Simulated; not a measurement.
```yaml
crystal:
  lattice:
    - [4.05122, 0.00000, 0.00000]
    - [0.00000, 5.72716, 0.00000]
    - [0.00000, 0.00000, 28.12305]
  atoms:
    - { symbol: Al, position: [0.00000, 0.02153, 0.00370] }
    - { symbol: As, position: [0.50000, 0.26704, 0.99807] }
    - { symbol: Al, position: [0.50000, 0.50778, 0.07152] }
    - { symbol: As, position: [0.00000, 0.75849, 0.07312] }
    - { symbol: Al, position: [0.00000, 0.00994, 0.14481] }
    - { symbol: As, position: [0.50000, 0.26019, 0.14421] }
    - { symbol: Al, position: [0.50000, 0.50929, 0.21653] }
    - { symbol: As, position: [0.00000, 0.75923, 0.21653] }
    - { symbol: Al, position: [0.00000, 0.00994, 0.28826] }
    - { symbol: As, position: [0.50000, 0.26019, 0.28886] }
    - { symbol: Al, position: [0.50000, 0.50778, 0.36155] }
    - { symbol: As, position: [0.00000, 0.75849, 0.35994] }
    - { symbol: Al, position: [0.00000, 0.02153, 0.42937] }
    - { symbol: As, position: [0.50000, 0.26704, 0.43500] }
    - { symbol: Be, position: [0.50000, 0.48389, 0.50168] }
    - { symbol: Te, position: [0.00000, 0.73408, 0.50553] }
    - { symbol: Be, position: [0.00000, 0.99146, 0.57542] }
    - { symbol: Te, position: [0.50000, 0.23869, 0.57436] }
    - { symbol: Be, position: [0.50000, 0.48992, 0.64544] }
    - { symbol: Te, position: [0.00000, 0.73829, 0.64585] }
    - { symbol: Be, position: [0.00000, 0.99033, 0.71653] }
    - { symbol: Te, position: [0.50000, 0.23855, 0.71653] }
    - { symbol: Be, position: [0.50000, 0.48992, 0.78763] }
    - { symbol: Te, position: [0.00000, 0.73829, 0.78722] }
    - { symbol: Be, position: [0.00000, 0.99146, 0.85765] }
    - { symbol: Te, position: [0.50000, 0.23869, 0.85871] }
    - { symbol: Be, position: [0.50000, 0.48389, 0.93139] }
    - { symbol: Te, position: [0.00000, 0.73408, 0.92754] }
```

Values marked by level come from PBE (plane waves to 420 eV, PAW); HSE06 (plane waves to 420 eV, PAW). Geometries and values that name no level are of the first. Scalar-relativistic, without spin–orbit coupling; with elements this heavy it can move edges by tenths of an eV. Its k-point mesh 6×4×1, Fermi–Dirac width 0.01 eV. HSE06 ran on meshes of its own (5×4×5); its edges and gaps are taken over the mesh and over extra points off it, mostly where PBE has its edges.

### Question
This cell holds two materials in layers. Name them, and give its gap and band alignment.

### Answer
A (110) superlattice of 7 layers of AlAs and 7 of BeTe (both in the zinc blende type), in-plane lattice that of AlAs; the cell holds Al7As7Be7Te7. Offsets are the edge of BeTe less that of AlAs.
strain of bulk BeTe held on this lattice, in plane and along the normal: +1.16 and +1.12 %, then -0.49 %
PBE gap of the superlattice over the mesh and listed points off it: 1.53 eV
valence offset, BeTe less AlAs (PBE): +0.11 eV
conduction offset, BeTe less AlAs (PBE): +0.59 eV
alignment (PBE): type II (staggered)
valence offset, BeTe less AlAs (HSE06 edges on the PBE line-up): +0.09 eV
conduction offset, BeTe less AlAs (HSE06 edges on the PBE line-up): +0.62 eV
alignment (HSE06 edges on the PBE line-up): type II (staggered)
